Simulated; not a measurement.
AlSb (F-43m), PBEsol with spin-orbit coupling, rigid bands: Condition of this run: hydrostatic pressure 5 GPa (the target of the relaxation). band gap 0.78 eV, N_c = 3.47e19 cm⁻³ and N_v = 1.18e19 cm⁻³ at 300 K, conductivity masses of 0.352 mₑ (electrons) and 0.372 mₑ (holes). Take k_BT = 0.02585 eV.

**Question.** What thermal injection velocity √(2k_BT/πm) limits a ballistic channel?

**Answer.** 9.07e6 cm/s for electrons and 8.82e6 cm/s for holes, a ratio of √(m_h/m_e) = 1.03, for dilute carriers.

**Question.** Find the intrinsic carrier density and the intrinsic Fermi level.

**Answer.** n_i = √(N_c N_v) exp(−E_g/2k_BT) = 2.02e19 × exp(−15.09) = 5.7e12 cm⁻³. The level lies (k_BT/2) ln(N_v/N_c) = -14 meV from mid-gap (positive towards the conduction band). Each 0.1 eV added to the gap lowers n_i by a factor of 6.9.

**Question.** What built-in voltage has an abrupt junction with N_A = 1e17 and N_D = 1e17 cm⁻³, all dopants ionised?

**Answer.** V_bi = E_g/e − (k_BT/e) ln(N_c N_v/(N_A N_D)) = 0.78 − 0.02585 × 10.62 = 0.51 V. It follows the computed gap one for one.

Rigid, parabolic bands with the computed gap; masses take one relaxation time for all states.
